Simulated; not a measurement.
WS2: stress against strain

WS2 (2H layered, P6_3/mmc, 17.434 Å³/atom at rest, c along z) under a strain ε along a direction in the basal plane (axis x), the other axes held. PBE-D3(BJ) in a plane-wave DFT program (PAW, default set), 420 eV, 12×12×3 Γ-centred mesh, Fermi-Dirac smearing 0.05 eV; ions are relaxed within the symmetry of each cell. Stress is positive for a compressed cell.

Here s stands for strain and y for stress xx.

```
strain (%)  stress xx (GPa)
----------  ---------------
-1.20                  3.18
-0.60                  1.55
0.00                   0.00
0.60                  -1.48
1.20                  -2.90
3.00                      ?
```

Taking a straight line for y over the 5 complete rows: Means: s 0, y 0.070. About the means, the sum of products is -9.1140 and the sum of squares of s is 3.6000; the slope is their ratio. Least squares gives y = 0.070 - 2.5317·s. Residuals (row less fit): 0.072, -0.039, -0.070, -0.031, 0.068; standard error 0.076 (degrees of freedom: 3). The slope gives the elastic constant C11 = 253 ± 4 GPa.

Problem. Estimate the missing y (s = 3.00); what did the run itself give?

Solution. y = 0.070 - 2.5317 × 3.0 = -7.525 GPa. The calculation gives -6.74 GPa, 0.785 GPa above the prediction (7.9 % of the range of y in the table). The row lies outside the fitted rows, so this is an extrapolation. From the scatter of the fitted rows alone, a prediction at this place has a standard error of 0.146 GPa, so the miss is 5.4 times that.

One order more, fitted to all 11 runs of the series, follows each within 0.02, so the miss is the next term of a smooth law. Rows are the converged runs of the series near zero and its far end; series whose fitted rows scatter by over a few per cent of the range, as at a crossing or softening among them, aren't shown in this form. Most that stay on the fit to the last digits aren't either.
